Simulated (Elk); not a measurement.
**One base run on Be₃Pd (I4/mmm, 4 atoms in the cell) and variants with one or more settings moved**

```xyz
4
Lattice="-1.6442 1.6442 3.5668 1.6442 -1.6442 3.5668 1.6442 1.6442 -3.5668" Properties=species:S:1:pos:R:3 pbc="T T T"
Be     0.0000     1.6442     1.7834
Be     1.6442     0.0000     1.7834
Be     0.0000     0.0000     3.5668
Pd     0.0000     0.0000     0.0000
```

Base run A: LDA (PW92), all-electron FP-LAPW, Elk's shipped species files, default APW+lo basis in Elk, self-consistent single point.

Its settings: xctype = 3; rgkmax = 7; stype = 1; swidth = 0.00734986 Ha; ngridk = 9 9 9; rmtscf = 0.94.

The starting cell comes from a database of computed structures (which also holds hypothetical and non-ambient phases and stackings), without a prior relaxation at this level. Its lattice was rescaled by a random factor within 2.5 % of one. Spin polarisation is off. Values depend on the basis (sphere radii, cutoffs, local orbitals), which need not be converged. The k-mesh isn't converged either: shifts between meshes are sampling error, and small shifts with smearing can depend on the mesh.

ΔE is the total energy (no entropy term) per atom less that of run A. A dash stands where there is no value to compare (another energy zero or no entropy term, no result, no spin, no clean gap, or a mesh too coarse for one). Total energies depend on the potentials, the functional and any Hubbard or dispersion term, so they are compared only between runs that share all of them.

Run A gave: k-points 75; basis size 266.

Runs:
- B: xctype: 3 → 22; spinorb: default → true; lmaxi: default → 3; nempty: default → 10 per atom [PBEsol, spin-orbit coupling in second variation]
- C: swidth: 0.00734986 Ha → 7.34986e-05 Ha
- D: epspot: default → 3.7e-07 Ha; epsengy: default → 3.7e-05 Ha
- E: swidth: 0.00734986 Ha → 0.0110248 Ha; ngridk: 9 9 9 → 8 8 8
- F: ngridk: 9 9 9 → 8 8 8
- G: lmaxi: default → 1
- H: stype: 1 → 0; swidth: 0.00734986 Ha → default; autoswidth: default → true
- I: trimvg: default → false
- J: nempty: default → 1 per atom

What does run E change against A?

The total energy drops by 3.2 meV/atom.

What does run H change against A?

The total energy goes up by 1.2 meV/atom.

What does run F change against A?

The total energy goes down by 3.1 meV/atom. This is k-mesh sampling error, and it makes up nearly all of run E's shift too.

| run | ΔE (meV/atom) | k-points | basis size |
|---|---|---|---|
| A | 0.00 | 75 | 266 |
| B | – | 75 | 266 |
| C | -0.50 | 75 | 266 |
| D | 0.00 | 75 | 266 |
| E | -3.2 | 59 | 265 |
| F | -3.1 | 59 | 265 |
| G | 0.00 | 75 | 266 |
| H | 1.16 | 75 | 266 |
| I | 0.00 | 75 | 266 |
| J | 0.00 | 75 | 266 |
